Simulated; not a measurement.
**O on the 1x1 (10-10) surface of wurtzite AlN (cut with top plane Al + N), one in a 1x1 cell, started at the site 'hollow Al-Al-N-N'**

The numbers are results of PBE (plane waves to 420 eV, PAW), not measurements.

Set-up: 17 atoms, 8.9 Å thick at the start under the adsorbate (thin: gaps and levels are the slab's own); mesh 6x4x1; 0.01 eV smearing; dipole correction on; 8 atoms held, the rest relaxed; no symmetry held; spin-polarised, no spin-orbit, no U, no dispersion correction. The starting moment vanished. At the end it is bonded to Al + N. In PBE it is, or lies within 0.03 eV of, the lowest of the starts that converged.

adsorption energy against ½ O2(g): -0.67 eV
gap of the slab on its k-mesh: 1.42 eV
highest filled level below the top vacuum level: 6.57 eV
change of the step from the bottom to the top vacuum level, against the clean slab: 2.29 eV
energy released by relaxation: 3.06 eV
height of the binding atom over the mean of the host atoms within 0.3 Å of the top one: 1.327 Å
magnetic moment of the cell: 0.00 μB
nearest host atoms of the binding atom: N at 1.54 Å, Al at 1.75 Å, Al at 2.95 Å
largest move of a host atom: 0.24 Å
note: the adsorbate left its starting site by 1.4 Å
cost: around 16 core-minutes (rough)

A negative adsorption energy means that the adsorbate is more stable on the surface than in its reference.
